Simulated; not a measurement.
A geometry from early in the relaxation of the (110) surface of TiAl3 in its 1x1 cell (cut with top plane 2 Al, bottom plane 2 Al), outermost plane spacing 1.36 Å in the ideal cut (one of several cuts of this face), with 2 Al a cell over the bulk's ratio.

```yaml
crystal:
  lattice:
    - [5.09608, 0.00000, 0.00000]
    - [2.19324, 4.59998, 0.00000]
    - [0.00000, 0.00000, 27.00000]
  atoms:
    - { symbol: Al, position: [0.50000, 0.00000, 0.29854] }
    - { symbol: Al, position: [0.00000, 0.50000, 0.29854] }
    - { symbol: Al, position: [0.00000, 0.00000, 0.34891] }
    - { symbol: Ti, position: [0.50000, 0.50000, 0.34891] }
    - { symbol: Al, position: [0.00000, 0.50000, 0.39927] }
    - { symbol: Al, position: [0.50000, 0.00000, 0.39927] }
    - { symbol: Al, position: [0.50000, 0.50000, 0.44964] }
    - { symbol: Ti, position: [0.00000, 0.00000, 0.44964] }
    - { symbol: Al, position: [0.50000, 0.00000, 0.50000] }
    - { symbol: Al, position: [0.00000, 0.50000, 0.50000] }
    - { symbol: Al, position: [0.00000, 0.00000, 0.55036] }
    - { symbol: Ti, position: [0.50000, 0.50000, 0.55036] }
    - { symbol: Al, position: [0.00000, 0.50000, 0.60073] }
    - { symbol: Al, position: [0.50000, 0.00000, 0.60073] }
    - { symbol: Al, position: [0.50000, 0.50000, 0.65109] }
    - { symbol: Ti, position: [0.00000, 0.00000, 0.65109] }
    - { symbol: Al, position: [0.50000, 0.00000, 0.70146] }
    - { symbol: Al, position: [0.00000, 0.50000, 0.70146] }
```

Model: 18-atom slab, Al14Ti4, 10.9 Å thick at the start, 8x8x1 mesh, Fermi-Dirac 0.1 eV, dipole correction, one frame; start symmetry kept, larger cells not searched; no spin, no spin-orbit, no U.

Question: Which of the free atoms feel forces over three tenths of the largest in PBE, and what are they?

Answer: 

```
atom  Fx (eV/Å)    Fy     Fz
----  ---------  ----  -----
Al3        0.00  0.00  -0.82
Al15       0.00  0.00   0.82
Ti8        0.00  0.00   0.51
Ti12       0.00  0.00  -0.51
Al1        0.00  0.00   0.42
Al2        0.00  0.00   0.42
Al17       0.00  0.00  -0.42
Al18       0.00  0.00  -0.42
Ti4        0.00  0.00  -0.27
Ti16       0.00  0.00   0.27
```
